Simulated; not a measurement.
## AgCl: 3 layers

Base system: AgCl in the rock salt structure (space group Fm-3m, No. 225; a = 5.611 Å). Axes: x, y, z lie along the cube axes.

Modification: a free-standing slab of 3 layers (6 atoms, 2 a layer) is cut normal to the z axis, with 15 Å of vacuum and the in-plane cell held at bulk.

All numbers come from PBE (plane waves to 420 eV, PAW, without spin-orbit coupling). Γ-centred 8×8×1 mesh, Fermi–Dirac width 0.05 eV, for the changed cell.

```csv
quantity,base,changed,shift
shortest interatomic distance,2.806 Å,2.749 Å,-0.057 Å
band gap,0.92 eV,1.17 eV,+0.244 eV
gap character,–,"indirect, X → Γ",–
smallest direct gap,2.88 eV,2.51 eV,-0.37 eV
excess energy per area of both faces (slab less bulk energy over the cell's area: twice a surface energy),–,0.26 J/m²,–
```

The excess energy carries the mismatch between the slab's and the bulk's meshes. Stability against distortions was not tested. Labels are those of the standard path for the cell's own space group.

The program is a code for electronic structure.
